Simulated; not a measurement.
# AgCl: point defects

The reference is a 16-atom supercell of AgCl in the rock salt structure (space group Fm-3m, No. 225) at its relaxed geometry.

```
CELL_PARAMETERS angstrom
      0.00000     5.61150     5.61150
      5.61150     0.00000     5.61150
      5.61150     5.61150     0.00000
ATOMIC_POSITIONS crystal
  Cl 0.00000 0.00000 0.00000
  Cl 0.00000 0.00000 0.50000
  Cl 0.00000 0.50000 0.00000
  Cl 0.00000 0.50000 0.50000
  Cl 0.50000 0.00000 0.00000
  Cl 0.50000 0.00000 0.50000
  Cl 0.50000 0.50000 0.00000
  Cl 0.50000 0.50000 0.50000
  Ag 0.25000 0.25000 0.25000
  Ag 0.25000 0.25000 0.75000
  Ag 0.25000 0.75000 0.25000
  Ag 0.25000 0.75000 0.75000
  Ag 0.75000 0.25000 0.25000
  Ag 0.75000 0.25000 0.75000
  Ag 0.75000 0.75000 0.25000
  Ag 0.75000 0.75000 0.75000
```

One neutral defect a cell, atoms relaxed at fixed cell.

Level of theory: PBE, PAW, 420 eV (spin-orbit coupling left out).

| change | largest displacement of a host atom from its site in the perfect cell | pressure |
|---|---|---|
| perfect supercell | – | 0.0 GPa |
| Ag on a Cl site (antisite) | 1.39 Å | 0.8 GPa |
| Cl vacancy | 1.37 Å | -0.4 GPa |
| Br on a Cl site | 0.04 Å | 0.7 GPa |
| Ag interstitial (started 1.98 Å from the nearest host atom) | 0.84 Å | 3.6 GPa |

Other magnetic orders, which the real material may have, were not ruled out. The cell is small, so the values are those of an ordered compound at a high defect concentration; dilute-limit values will differ. The mesh was chosen for an insulator and is coarse for the gapless case. Starting moments died away, wholly or in part, for Ag on a Cl site (antisite), Cl vacancy, Br on a Cl site and Ag interstitial (started 1.98 Å from the nearest host atom); another magnetic solution may exist. No Hubbard U is applied, and correlation can decide whether such a compound is a metal.
